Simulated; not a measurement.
## Metal contacts to BP-zb

Periodic stacks without vacuum, cut from bulk faces, the film strained to the host, the lowest start of each (left out: tilted potentials, unlike interfaces, a Fermi level in a band); PBE edges.

Computed with PBE (plane waves to 420 eV, PAW). Scalar-relativistic, without spin–orbit coupling; the runs are not spin-polarised; PBE gaps are too small against experiment.

```
contact                                              faces of host and metal  film strain (%)  spacing (Å)  hole barrier (eV)  electron barrier (eV)
---------------------------------------------------  -----------------------  ---------------  -----------  -----------------  ---------------------
rock-salt TiN (0 0 1) on zinc-blende BP (0 0 1)                 P/P, NTi/NTi             -4.2         2.55               0.05                   1.20
tetragonal indium (0 0 1) on zinc-blende BP (0 0 1)               B/B, In/In             -3.4         1.82                  ?                      ?
bcc Mo (0 0 1) on zinc-blende BP (0 0 1)                          B/B, Mo/Mo             +1.8         0.93               0.92                   0.33
```

Question: Fill in the missing entries.

Answer: 
- tetragonal indium (0 0 1) on zinc-blende BP (0 0 1), hole barrier (eV): 0.39
- tetragonal indium (0 0 1) on zinc-blende BP (0 0 1), electron barrier (eV): 0.85
